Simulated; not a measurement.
# W: thickness series

Base system: W in the bcc (W type) structure (space group Im-3m, No. 229).

```yaml
crystal:
  lattice:
    - [-1.59176, 1.59176, 1.59176]
    - [1.59176, -1.59176, 1.59176]
    - [1.59176, 1.59176, -1.59176]
  atoms:
    - { symbol: W, position: [0.00000, 0.00000, 0.00000] }
```

Cartesian axes are those of the cell as printed.

Free-standing slabs (1 atom(s) a layer) normal to [110] with 15 Å of vacuum; in-plane cell held at bulk.

Calculations: PBE, no spin-orbit coupling.

Notes on the quantities. excess energy per area of both faces: slab less bulk energy over the cell's area: twice a surface energy; uncertain by up to 0.2 J/m²; layer's space group: with vacuum.

```csv
case,thickness between the outermost nuclei,excess energy per area of both faces,layer's space group,shortest interatomic distance
base,–,–,–,2.757 Å
1 layer,–,–,Cmmm (No. 65),2.757 Å
2 layers,2.07 Å,?,Cmme (No. 67),?
3 layers,4.36 Å,6.7 J/m²,Cmmm (No. 65),2.700 Å
4 layers,6.62 Å,6.6 J/m²,Cmme (No. 67),2.695 Å
5 layers,8.86 Å,6.6 J/m²,Cmmm (No. 65),2.692 Å
6 layers,11.10 Å,6.6 J/m²,Cmme (No. 67),2.689 Å
7 layers,13.36 Å,6.6 J/m²,Cmmm (No. 65),2.691 Å
```

Task: Fill in the withheld entries from the trend.

Result: 
- 2 layers, excess energy per area of both faces: 6.23 J/m²
- 2 layers, shortest interatomic distance: 2.612 Å

Slab and bulk use different k-meshes, which limits the precision of the excess energy. Whether these cells are dynamically stable was not tested. The final runs are not spin-polarised.
